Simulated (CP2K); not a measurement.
**Input and output of a self-consistent single point for a (001) slab of Hf (cut from a parent of space group no. 194; 2 atoms in the cell) (CP2K)**

Method of the run: PBE, GPW, DZVP-MOLOPT-SR-GTH basis, GTH-PBE potentials (GTH_POTENTIALS) (CP2K).

The input file:

```
&GLOBAL
  PROJECT run
  RUN_TYPE ENERGY_FORCE
  PRINT_LEVEL MEDIUM
&END GLOBAL
&FORCE_EVAL
  METHOD Quickstep
  STRESS_TENSOR ANALYTICAL
  &DFT
    BASIS_SET_FILE_NAME BASIS_MOLOPT
    POTENTIAL_FILE_NAME GTH_POTENTIALS
    &QS
      METHOD GPW
      EPS_DEFAULT 1E-10
    &END QS
    &MGRID
      CUTOFF 500
      REL_CUTOFF 40
      NGRIDS 5
    &END MGRID
    &SCF
      SCF_GUESS ATOMIC
      EPS_SCF 1E-6
      MAX_SCF 100
      ADDED_MOS 5
      &DIAGONALIZATION
        ALGORITHM STANDARD
      &END DIAGONALIZATION
      &MIXING
        METHOD BROYDEN_MIXING
        ALPHA 0.2
        NBUFFER 10
        BETA 1
      &END MIXING
      &SMEAR ON
        METHOD FERMI_DIRAC
        ELECTRONIC_TEMPERATURE [K] 1160.45
      &END SMEAR
    &END SCF
    &KPOINTS
      SCHEME MONKHORST-PACK 6 6 1
      GAMMA_CENTERED T
    &END KPOINTS
    &XC
      &XC_FUNCTIONAL PBE
      &END XC_FUNCTIONAL
    &END XC
    &PRINT
      &MO
        EIGENVALUES T
        OCCUPATION_NUMBERS T
        NDIGITS 8
        FILENAME mo
        &EACH
          QS_SCF 0
        &END EACH
        ADD_LAST NUMERIC
      &END MO
      &MULLIKEN ON
      &END MULLIKEN
    &END PRINT
  &END DFT
  &SUBSYS
    &CELL
      A 3.20595000 0.00000000 0.00000000
      B -1.60297500 2.77643400 0.00000000
      C 0.00000000 0.00000000 16.53759600
      PERIODIC XYZ
    &END CELL
    &COORD
      SCALED
      Hf       0.66666700     0.33333300     0.42327800
      Hf       0.33333300     0.66666700     0.57672200
    &END COORD
    &KIND Hf
      BASIS_SET DZVP-MOLOPT-SR-GTH-q12
      POTENTIAL GTH-PBE-q12
    &END KIND
  &END SUBSYS
  &PRINT
    &FORCES ON
    &END FORCES
    &STRESS_TENSOR ON
    &END STRESS_TENSOR
  &END PRINT
&END FORCE_EVAL
```

Output (repeated stretches shortened):

```
 GLOBAL| Method name                                                        CP2K
 GLOBAL| Project name                                                        run
 GLOBAL| Run type                                                   ENERGY_FORCE

 CELL| Volume [angstrom^3]:                                           147.202938
 CELL| Vector a [angstrom]:       3.206     0.000     0.000   |a| =     3.205950
 CELL| Vector b [angstrom]:      -1.603     2.776     0.000   |b| =     3.205950
 CELL| Vector c [angstrom]:       0.000     0.000    16.538   |c| =    16.537596
 CELL| Angle (b,c), alpha [degree]:                                    90.000000
 CELL| Angle (a,c), beta  [degree]:                                    90.000000
 CELL| Angle (a,b), gamma [degree]:                                   120.000001
 CELL| Numerically orthorhombic:                                              NO
 CELL| Periodicity                                                           XYZ

 DFT| Spin restricted Kohn-Sham (RKS) calculation                            RKS
 DFT| Multiplicity                                                             1
 DFT| Number of spin states                                                    1
 DFT| Charge                                                                   0
 DFT| XC density smoothing                                                  NONE
 DFT| XC derivatives                                                          PW

 QS| Method:                                                                 GPW
 QS| Density plane wave grid type                        NON-SPHERICAL FULLSPACE
 QS| Number of grid levels:                                                    5
 QS| Density cutoff [a.u.]:                                                250.0
 QS| Multi grid cutoff [a.u.]: 1) grid level                               250.0
   [... lines left out ...]
 BRILLOUIN| Wavefunction type                                            COMPLEX
 BRILLOUIN| List of Kpoints [2 Pi/Bohr]                                       20
 BRILLOUIN| Number           Weight            X              Y              Z
 BRILLOUIN|     1           0.05556       -0.33333       -0.33333        0.00000
 BRILLOUIN|     2           0.05556       -0.33333       -0.16667        0.00000
 BRILLOUIN|     3           0.05556       -0.33333        0.00000        0.00000
   [... 17 lines left out ...]
 *******************************************************************************

 Extrapolation method: initial_guess

 Re-scaling the density matrix to get the right number of electrons
                  # Electrons              Trace(P)               Scaling factor
                           24                24.000                        1.000

 Number of electrons:                                                         24
 Number of occupied orbitals:                                                 12
 Number of molecular orbitals:                                                17

 Number of orbital functions:                                                 52
 Number of independent orbital functions:                                     52
 SCF WAVEFUNCTION OPTIMIZATION

  Step     Update method      Time    Convergence         Total energy    Change
     1 NoMix/Diag. 0.20E+00      -     2.08285770       -98.6596462679 -9.87E+01
     2 Broy./Diag. 0.20E+00      -     0.01035078       -99.1431489971 -4.84E-01
     3 Broy./Diag. 0.20E+00      -     0.05050343       -98.5902740834  5.53E-01
     4 Broy./Diag. 0.20E+00      -     0.00228734       -98.4388060935  1.51E-01
     5 Broy./Diag. 0.20E+00      -     0.00526809       -98.4286785706  1.01E-02
     6 Broy./Diag. 0.20E+00      -     0.00036204       -98.4131490461  1.55E-02
     7 Broy./Diag. 0.20E+00      -     0.00198673       -98.4178969119 -4.75E-03
   [... 9 lines left out ...]
    17 Broy./Diag. 0.20E+00      -     0.00001137       -98.4050002485 -1.04E-04
    18 Broy./Diag. 0.20E+00      -     0.00000686       -98.4049838133  1.64E-05
    19 Broy./Diag. 0.20E+00      -     0.00000321       -98.4049756964  8.12E-06
    20 Broy./Diag. 0.20E+00      -     0.00000111       -98.4049555992  2.01E-05
    21 Broy./Diag. 0.20E+00      -     0.00000059       -98.4049501848  5.41E-06
  *** SCF run converged in    21 steps ***

  Electronic density on regular grids:        -23.9999999982        0.0000000018
  Core density on regular grids:               23.9999999970       -0.0000000030
  Total charge density on r-space grids:       -0.0000000012
  Total charge density g-space grids:          -0.0000000012

  Overlap energy of the core charge distribution:               0.00000000000771
  Self energy of the core charge distribution:               -145.07732148370874
  Core Hamiltonian energy:                                     30.88173571191738
  Hartree energy:                                              27.84092428994743
  Exchange-correlation energy:                                -12.04464754726957
  Electronic entropic energy:                                  -0.00564115720373
  Fermi energy:                                                 0.00575218378635

  Total energy:                                               -98.40495018483573
  Total energy (extrapolated to T->0):                        -98.40212960623386

                     Mulliken Population Analysis

 #  Atom  Element  Kind  Atomic population                           Net charge
       1     Hf       1         12.000000                              0.000000
       2     Hf       1         12.000000                             -0.000000
 # Total charge                             24.000000                 -0.000000

 ENERGY| Total FORCE_EVAL ( QS ) energy [hartree]            -98.404946815840432

 FORCES| Atomic forces [hartree/bohr]
 FORCES|   Atom     x               y               z               |f|
 FORCES|      1  1.93424045E-06 -1.11570213E-06  2.17042246E-02   2.17042247E-02
 FORCES|      2 -1.93423851E-06  1.11570245E-06 -2.17042246E-02   2.17042247E-02
 FORCES| Sum     1.93876217E-12  3.14461355E-13 -1.81049620E-13
 FORCES| Total atomic force                                       1.97242583E-12

 STRESS| Analytical stress tensor [bar]
 STRESS|                        x                   y                   z
 STRESS|      x       -1.89816168698E+04  -2.14727906465E+00   6.70337822730E-02
 STRESS|      y       -2.14727906465E+00  -1.89840855227E+04  -4.01677487706E-02
 STRESS|      z        6.70337822730E-02  -4.01677487706E-02  -3.06966948482E+04
 STRESS| 1/3 Trace                                            -2.28874657469E+04
```

The run converged in 21 iterations.

The starting cell has typed, rounded lattice constants, without a prior relaxation at this level. The slab is cut from that crystal, and its faces are unrelaxed. Its lattice was rescaled by up to half a per cent. Values carry the incompleteness of an atom-centred basis. Forces in this geometry exceed 1 eV/Å.

Cost on one core of a shared machine: roughly 40 s.
